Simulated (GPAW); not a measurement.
GPAW run on CaGaN (P4/nmm, 6 atoms in the cell): self-consistent single point

Method of the run: LDA (Perdew-Wang 92), GPAW PAW datasets LDA (gpaw-data 1.0.1) (plane waves; GPAW 25.7.0).

Input as run:

```python
from ase import Atoms
from ase.units import GPa
from gpaw import GPAW, PW

atoms = Atoms(['Ca', 'Ca', 'Ga', 'Ga', 'N', 'N'],
              cell=[[3.570060, 0.000000, 0.000000],
                    [0.000000, 3.570060, 0.000000],
                    [0.000000, 0.000000, 7.514930]],
              scaled_positions=[[0.500000, 0.000000, 0.649210],
                                [0.000000, 0.500000, 0.350790],
                                [0.000000, 0.500000, 0.918690],
                                [0.500000, 0.000000, 0.081310],
                                [0.000000, 0.500000, 0.672840],
                                [0.500000, 0.000000, 0.327160]],
              pbc=True)

calc = GPAW(mode=PW(950),
            xc='LDA',
            kpts={'size': (8, 8, 4), 'gamma': True},
            occupations={'name': 'methfessel-paxton', 'width': 0.136, 'order': 0},
            nbands=-14,
            convergence={'density': 1e-05},
            symmetry={'symmorphic': False, 'tolerance': 0.0005},
            maxiter=120)

atoms.calc = calc

energy = atoms.get_potential_energy()
print('Energy (eV):', round(energy, 6))
forces = atoms.get_forces()
print('Forces (eV/Ang):')
print(forces.round(5))
stress = atoms.get_stress()
print('Stress (GPa, Voigt):', (stress / GPa).round(4))
```

Log, with long lists cut:

```
Input parameters:
  convergence: {density: 1e-05}
  kpts: {gamma: True,
         size: (8, 8, 4)}
  maxiter: 120
  mode: {ecut: 950.0,
         name: pw}
  nbands: -14
  occupations: {name: methfessel-paxton,
                order: 0,
                width: 0.136}
  symmetry: {symmorphic: False,
             tolerance: 0.0005}

species:
  Ca:
    name: Calcium
    Z: 20.0
    valence: 10
    core: 10
    charge: 0.0
    file: Ca.LDA.gz

    # Using partial waves for Ca as LCAO basis

  Ga:
    name: Gallium
    Z: 31.0
    valence: 3
    core: 28
    charge: 0.0
    file: Ga.LDA.gz

    # Using partial waves for Ga as LCAO basis

  N:
    name: Nitrogen
    Z: 7.0
    valence: 5
    core: 2
    charge: 0.0
    file: N.LDA.gz

    # Using partial waves for N as LCAO basis

Reference energy: -145490.686802  # eV

Spin-paired calculation

Convergence criteria:
 Maximum [total energy] change in last 3 cyles: 0.0005 eV / valence electron
 Maximum integral of absolute [dens]ity change: 1e-05 electrons / valence electron
 Maximum integral of absolute [eigenst]ate change: 4e-08 eV^2 / valence electron
 Maximum number of scf [iter]ations: 120

Symmetries present (total): 16
Symmetries with fractional translations: 8
256 k-points: 8 x 8 x 4 Monkhorst-Pack grid + [1/16,1/16,1/8]
45 k-points in the irreducible part of the Brillouin zone
       k-points in crystal coordinates                weights
   0:     0.00000000    0.00000000    0.00000000          1/256
   1:     0.00000000    0.00000000    0.25000000          2/256
   2:     0.00000000    0.00000000    0.50000000          1/256
   [... 7 lines left out ...]
          ...
  44:     0.50000000    0.50000000    0.50000000          1/256

Wave functions: Plane wave expansion
  Cutoff energy: 950.000 eV
  Number of coefficients (min, max): 6326, 6416
  Pulay-stress correction: 0.000000 eV/Ang^3 (de/decut=0.000000)

Occupation numbers: Methfessel-Paxton:
  width: 0.1360  # eV
  order: 0

Eigensolver

Densities:
  Coarse grid: 28*28*54 grid
  Fine grid: 56*56*108 grid
  Total Charge: 0.000000

Density mixing:
  Method: separate
  Backend: pulay
  Linear mixing parameter: 0.05
  old densities: 5
  Damping of long wavelength oscillations: 50

Hamiltonian:
  XC and Coulomb potentials evaluated on a 56*56*108 grid
  External potential:
    NoExternalPotential

Number of atoms: 6
Number of atomic orbitals: 26
Number of bands in calculation: 32
Number of valence electrons: 36
Bands to converge: occupied

Density initialized from atomic densities
  26 bands from LCAO basis set
  6 bands from random numbers

Atomic positions and initial magnetic moments

Positions:
   0 Ca     1.785030    0.000000    4.878768    ( 0.0000,  0.0000,  0.0000)
   1 Ca     0.000000    1.785030    2.636162    ( 0.0000,  0.0000,  0.0000)
   2 Ga     0.000000    1.785030    6.903891    ( 0.0000,  0.0000,  0.0000)
   3 Ga     1.785030    0.000000    0.611039    ( 0.0000,  0.0000,  0.0000)
   4 N      0.000000    1.785030    5.056346    ( 0.0000,  0.0000,  0.0000)
   5 N      1.785030    0.000000    2.458584    ( 0.0000,  0.0000,  0.0000)

Unit cell:
           periodic     x           y           z      points  spacing
  1. axis:    yes    3.570060    0.000000    0.000000    28     0.1275
  2. axis:    yes    0.000000    3.570060    0.000000    28     0.1275
  3. axis:    yes    0.000000    0.000000    7.514930    54     0.1392

  Lengths:   3.570060   3.570060   7.514930
  Angles:   90.000000  90.000000  90.000000

Effective grid spacing dv^(1/3) = 0.1313

     iter     time        total  log10-change:
                         energy   eigst   dens
iter:   1 --:--:--   -39.760125
iter:   2 --:--:--   -38.125120   -0.90  -0.84
iter:   3 --:--:--   -35.181913   -1.06  -0.91
iter:   4 --:--:--   -35.188544   -2.45  -1.24
iter:   5 --:--:--   -35.141847   -2.09  -1.27
iter:   6 --:--:--   -35.078278   -2.96  -1.77
iter:   7 --:--:--   -35.066622   -2.54  -1.96
iter:   8 --:--:--   -35.055693   -3.65  -2.20
iter:   9 --:--:--   -35.054560c  -3.09  -2.39
iter:  10 --:--:--   -35.050633c  -3.68  -2.41
iter:  11 --:--:--   -35.050537c  -5.62  -3.07
iter:  12 --:--:--   -35.050469c  -5.47  -3.17
iter:  13 --:--:--   -35.050451c  -5.44  -3.20
iter:  14 --:--:--   -35.050452c  -6.56  -3.34
iter:  15 --:--:--   -35.050440c  -6.11  -3.36
iter:  16 --:--:--   -35.050447c  -7.31  -3.50
iter:  17 --:--:--   -35.050444c  -6.63  -3.52
iter:  18 --:--:--   -35.050441c  -7.26  -3.65
iter:  19 --:--:--   -35.050437c  -6.44  -3.73
iter:  20 --:--:--   -35.050437c  -7.59c -4.25
iter:  21 --:--:--   -35.050436c  -7.57c -4.28
iter:  22 --:--:--   -35.050436c  -9.00c -4.54
iter:  23 --:--:--   -35.050436c  -8.08c -4.58
iter:  24 --:--:--   -35.050435c  -9.31c -4.88
iter:  25 --:--:--   -35.050435c  -9.58c -4.93
iter:  26 --:--:--   -35.050435c -10.40c -5.06c

Converged after 26 iterations.

Dipole moment: (-0.000000, -0.000000, -0.000000) |e|*Ang

Energy contributions relative to reference atoms: (reference = -145490.686802)

Kinetic:        +53.047150
Potential:      -42.049315
External:        +0.000000
XC:             -44.977523
Entropy (-ST):   -0.007042
Local:           -1.067227
SIC:             +0.000000
--------------------------
Free energy:    -35.053956
Extrapolated:   -35.050435

Showing only first 2 kpts
 Kpt  Band  Eigenvalues  Occupancy
  0    16      5.13505    2.00000
  0    17      7.92181    0.00000
  0    18      8.08917    0.00000
  0    19      8.08917    0.00000

  1    16      5.10038    2.00000
  1    17      7.87457    0.00000
  1    18      7.95775    0.00000
  1    19      8.31949    0.00000

Fermi level: 5.89324

No gap
No difference between direct/indirect transitions
Energy (eV): -35.050435

Forces in eV/Ang:
  0 Ca    0.00000    0.00000   -0.11380
  1 Ca    0.00000    0.00000    0.11380
  2 Ga   -0.00000    0.00000    0.62568
  3 Ga   -0.00000    0.00000   -0.62568
  4 N     0.00000    0.00000   -0.81423
  5 N    -0.00000    0.00000    0.81423

Stress tensor:
     0.028784     0.000000     0.000000
     0.000000     0.028784     0.000000
     0.000000     0.000000     0.001063
Stress (GPa, Voigt): [4.6116 4.6116 0.1703 0.     0.     0.    ]
```

The run converged in 26 iterations. GPAW prints stress with tension positive.

The starting cell comes from a database of computed structures (which also holds hypothetical and non-ambient phases and stackings), without a prior relaxation at this level. The run gives no clean gap (levels at the Fermi energy touch, overlap or are partly filled at this smearing), which alone does not show that the compound is a metal.

Cost on one core of a shared machine: roughly 4 min.
